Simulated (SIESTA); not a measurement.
## A short convergence ladder for AgF (Fm-3m, 2 atoms in the cell)

```
AgF
1.0
    0.00000     2.45350     2.45350
    2.45350     0.00000     2.45350
    2.45350     2.45350     0.00000
Ag F
1 1
Direct
  0.00000   0.00000   0.00000
  0.50000   0.50000   0.50000
```

Base method: LDA PW92, numerical atomic orbitals TZP, PseudoDojo LDA standard norm-conserving potentials (rewritten from UPF to PSML) run with SIESTA.

Base settings: XC.functional = LDA; XC.authors = PW92; potentials = PseudoDojo LDA standard; PAO.BasisSize = TZP; PAO.EnergyShift = 0.005 Ry; MeshCutoff = 400 Ry; kgrid.MonkhorstPack = 5 5 5; OccupationFunction = MP; OccupationMPOrder = 0; ElectronicTemperature = 1160.45 K.

Core times come from one kind of shared machine, to one figure; runs under 30 s give none.

**The force threshold of a relaxation**

On AgF (I4mm, 2 atoms in the cell): one atom moved by 0.15 angstrom.

In this ladder: MD.TypeOfRun = FIRE; MD.Steps = 40.

The mesh stays at the base's, so the ladder's end is converged at best in this setting alone.

Only quantities that move along the ladder and can be compared are tabulated.

```csv
MD.MaxForceTol,free energy less the last step's (meV/atom),largest force left (eV/Å),relaxation steps,core time / last (rough)
0.2 eV/Ang,4.22,0.1928,4,0.3
0.1 eV/Ang,1.10,0.0988,5,0.2
0.05 eV/Ang,0.02,0.0116,6,0.4
0.03 eV/Ang,0.02,0.0116,6,0.3
0.02 eV/Ang,0.02,0.0116,6,0.3
0.01 eV/Ang,0.01,0.0093,10,0.4
0.005 eV/Ang,0.00,0.0049,14,0.6
0.002 eV/Ang,0.00,0.0019,26,1
```

Coarsest MD.MaxForceTol that holds the largest force left within 0.02 eV/Å of the last step, with all finer ones: 0.05 eV/Ang, at about 0.4 of the last step's time; the step before is off by 0.097 eV/Å.

Coarsest MD.MaxForceTol that holds the free energy within 0.2 meV/atom of the last step, with all finer ones: 0.05 eV/Ang, at about 0.4 of the last step's time; the step before is off by 1.1 meV/atom.

On the base run: the starting cell comes from a database of computed structures (which also holds hypothetical and non-ambient phases and stackings), without a prior relaxation at this level. Its lattice was rescaled by up to half a per cent. Values carry the incompleteness of an atom-centred basis. In the base run, with a pressure of about -6 GPa the cell is away from its equilibrium volume at this level. The run gives no clean gap (levels at the Fermi energy touch, overlap or are partly filled at this smearing), which alone does not show that the compound is a metal. Without a gap this mesh is coarse (it stands for a supercell whose shortest vector is 17 Å).

Left out of this page: 1 run of the series failed or unconverged.
